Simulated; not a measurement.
Consider a periodic stack without vacuum, hcp Mg (1 1 0) on tetragonal PbTiO3 (0 0 1) (film strained to the substrate, started from cuts of the bulks and a machine-learned relaxation; slabs Pb6Ti6O18 and Mg12, which can lie off the formulas): substrate slab Pb6Ti6O18, film Mg12, surface cells [[-1, 1], [-1, -1]] and [[0, 1], [-1, 0]], film strained by -2.0 and +4.8 %, outermost planes Ti/O and Mg/Mg as cut, which need not be the usual terminations and can put a slab off its formula. Its start:

```yaml
crystal:
  lattice:
    - [5.42911, 0.00000, -0.00543]
    - [0.00000, 5.42911, -0.07097]
    - [-0.69913, 1.20983, 23.43668]
  atoms:
    - { symbol: Pb, position: [0.51277, 0.37577, 0.16867] }
    - { symbol: Pb, position: [0.00703, 0.87587, 0.16810] }
    - { symbol: Ti, position: [0.51302, 0.88459, 0.05391] }
    - { symbol: Ti, position: [0.01086, 0.38355, 0.05416] }
    - { symbol: O, position: [0.52882, 0.87957, 0.12829] }
    - { symbol: O, position: [0.00935, 0.37495, 0.12843] }
    - { symbol: O, position: [0.76011, 0.13720, 0.02823] }
    - { symbol: O, position: [0.25943, 0.63727, 0.03180] }
    - { symbol: O, position: [0.25969, 0.13799, 0.03075] }
    - { symbol: O, position: [0.75855, 0.63624, 0.02881] }
    - { symbol: Pb, position: [0.53865, 0.34959, 0.36725] }
    - { symbol: Pb, position: [0.03238, 0.84971, 0.36722] }
    - { symbol: Ti, position: [0.52133, 0.86306, 0.25737] }
    - { symbol: Ti, position: [0.02408, 0.36331, 0.25737] }
    - { symbol: O, position: [0.52967, 0.85352, 0.33135] }
    - { symbol: O, position: [0.03257, 0.35349, 0.33135] }
    - { symbol: O, position: [0.77246, 0.11419, 0.23535] }
    - { symbol: O, position: [0.26981, 0.61670, 0.23554] }
    - { symbol: O, position: [0.27224, 0.11758, 0.23558] }
    - { symbol: O, position: [0.76930, 0.61471, 0.23543] }
    - { symbol: Pb, position: [0.67498, 0.25629, 0.58641] }
    - { symbol: Pb, position: [0.96650, 0.75622, 0.58681] }
    - { symbol: Ti, position: [0.54225, 0.83498, 0.45633] }
    - { symbol: Ti, position: [0.05406, 0.33514, 0.45618] }
    - { symbol: O, position: [0.49926, 0.82584, 0.53048] }
    - { symbol: O, position: [0.12178, 0.32636, 0.53011] }
    - { symbol: O, position: [0.79544, 0.08738, 0.43710] }
    - { symbol: O, position: [0.29372, 0.58973, 0.43041] }
    - { symbol: O, position: [0.29395, 0.08936, 0.43052] }
    - { symbol: O, position: [0.79400, 0.58721, 0.43696] }
    - { symbol: Mg, position: [0.17709, 0.26157, 0.61641] }
    - { symbol: Mg, position: [0.47277, 0.76206, 0.61695] }
    - { symbol: Mg, position: [0.66283, 0.28346, 0.71020] }
    - { symbol: Mg, position: [0.00200, 0.77997, 0.71009] }
    - { symbol: Mg, position: [0.16731, 0.27335, 0.77155] }
    - { symbol: Mg, position: [0.50723, 0.77959, 0.77115] }
    - { symbol: Mg, position: [0.66719, 0.29350, 0.84351] }
    - { symbol: Mg, position: [0.00856, 0.78251, 0.84289] }
    - { symbol: Mg, position: [0.17260, 0.28156, 0.90164] }
    - { symbol: Mg, position: [0.50979, 0.79756, 0.90336] }
    - { symbol: Mg, position: [0.50683, 0.39111, 0.99609] }
    - { symbol: Mg, position: [0.00659, 0.88908, 0.99067] }
```

The start was prepared with a machine-learned potential, and the result is one local minimum, with the in-plane cell held and forces under 0.04 eV/Å; the film can end far from its bulk form.

Calculation: PBE (plane waves to 420 eV, PAW). No spin–orbit coupling; the runs are not spin-polarised. Its k-point mesh 5×5×1, Fermi–Dirac width 0.05 eV.

**Question.** Predict the relaxed interface.

**Answer.** 
```
Quantity                                                                                    Value
--------------------------------------------------------------------------------  ---------------
interface area                                                                            29.5 Å²
period                                                                                    24.05 Å
heights between the nearest atoms of the two slabs at the two interfaces          1.31 and 0.79 Å
Mg–O contacts across the interfaces within 1.22 times the sum of covalent radii   10, mean 2.14 Å
Mg–Pb contacts across the interfaces within 1.22 times the sum of covalent radii  10, mean 3.09 Å
Mg–Ti contacts across the interfaces within 1.22 times the sum of covalent radii   8, mean 3.08 Å
```
